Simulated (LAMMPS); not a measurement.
Impacts of Si atoms on a fresh (001) slab of Si (diamond structure) at 300 K, 7° from the normal (azimuth 22°), up to 40 at each energy; slab depth and time followed grow with the energy.

All values are model results, not measurements: classical MD, pair style tersoff/zbl, file SiC.tersoff.zbl; code LAMMPS.

```csv
energy (eV),vacant sites below 4 Å (per ion)
50,0.100
100,0.750
300,5.75
500,10.2
750,15.4
```

Question: Fit a power law, ln y = a + b ln x, to these rows (x is the first column, y the second) and predict the run at x = 200.

Answer: Least squares gives a = -9.1158 and b = 1.840. At x = 200 the fit predicts 1.89 per ion. The run itself gave 3.0 ± 0.3, so the fit is 37 % low.

Caution: depths under zero lie above the old surface, the extra atoms can include the ion, and sites are counted after a short relaxation.

Caution: no electronic stopping, which lengthens ranges.

Caution: the (001) face starts bulk-cut, without dimer rows.

Caution (1 of the 6 runs): some ions came near the held bottom, so the tail is cut.
